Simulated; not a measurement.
Data:

```yaml
crystal:
  lattice:
    - [3.23735, 0.00000, 0.00000]
    - [-1.61868, 2.80363, 0.00000]
    - [0.00000, 0.00000, 5.22206]
  atoms:
    - { symbol: Zn, position: [0.66667, 0.33333, 0.50059] }
    - { symbol: Zn, position: [0.33333, 0.66667, 0.00059] }
    - { symbol: O, position: [0.66667, 0.33333, 0.87972] }
    - { symbol: O, position: [0.33333, 0.66667, 0.37972] }
```

Space group of this cell: P6_3mc, wurtzite. The cell is taken as given; by r2SCAN its mean pressure is -0.5 GPa.

Method: r2SCAN (plane waves, PAW).

The current runs along the normal of the first two printed vectors; no spin-orbit coupling. Scaled by the factor s: all lengths (ions clamped). Meshes 12×12×6 and 12×12 across the current in all rows.

```csv
s,mean pressure (GPa),slowest mid-gap decay constant κ (1/Å)
0.98,9.7,?
1.00,-0.5,0.131
1.02,-8.2,0.120
```

Problem. Take the slope of the slowest mid-gap decay constant κ against ln s from the two given rows, extrapolate to s = 0.98, and say what the run there gives.

Solution. Slope = (0.120 − 0.131) / ln 1.02 = -0.555 1/Å. The line gives 0.131 + (-0.555) × ln 0.98 = 0.142 1/Å. The run gives 0.141 1/Å, which agrees with the line: the difference is no larger than what rounding and the energy grid (steps of 0.07 to 0.08 eV, so mid-gap is met only roughly) can cause.
